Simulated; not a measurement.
(Pb,Sn)(Se,Te) alloys, rock salt start, 16-atom cells

Cells and atoms relaxed. Order is of the Pb/Sn sites alone, not of Se/Te (0 random, negative unlike neighbours favoured); the P4/mmm cell is an ordered arrangement whose symmetry holds all atoms on the ideal rock salt sites, so that its enthalpy lacks the gain from local displacements that the other cells have. Sheared cells and those that changed their type are left out. Enthalpies are against end members in the rock salt type. The rock salt type need not be the stable form of SnSe, so that mixing against the stable forms can cost more.

All values below come from PBE (plane waves to 420 eV, PAW). Scalar-relativistic, without spin–orbit coupling; with elements this heavy it can move edges by tenths of an eV.

| site fractions | space group | order in the first shell | volume (Å³/atom) | mixing enthalpy (meV a site of the first mixed sublattice) | PBE gap (eV) |
|---|---|---|---|---|---|
| (1) Pb 0.375, Sn 0.625, Se 0.750, Te 0.250 | Cm | -0.07 | 29.96 | 35 | 0.00 |
| (2) Pb 0.750, Sn 0.250, Se 0.250, Te 0.750 | P1 | -0.11 | 33.76 | 24 | 0.28 |
| (3) Pb 0.750, Sn 0.250, Se 0.500, Te 0.500 | P1 | -0.11 | 32.16 | 41 | 0.04 |
| (4) Pb 0.750, Sn 0.250, Se 0.500, Te 0.500 | P1 | -0.11 | 32.16 | 41 | 0.04 |
| (5) Pb 0.750, Sn 0.250, Se 0.500, Te 0.500 | Pm | -0.11 | 32.06 | 20 | 0.25 |
| (6) Pb 0.750, Sn 0.250, Se 0.500, Te 0.500 | P4/mmm | -0.33 | 32.37 | 82 | 0.00 |
| (7) Pb 0.750, Sn 0.250, Se 0.500, Te 0.500 | Imma | -0.33 | 32.16 | 38 | 0.27 |
| (8) Pb 0.750, Sn 0.250, Se 0.750, Te 0.250 | Imma | -0.11 | (withheld) | 36 | 0.00 |

What belongs in the gaps?


- (8) Pb 0.750, Sn 0.250, Se 0.750, Te 0.250, volume (Å³/atom): 30.81
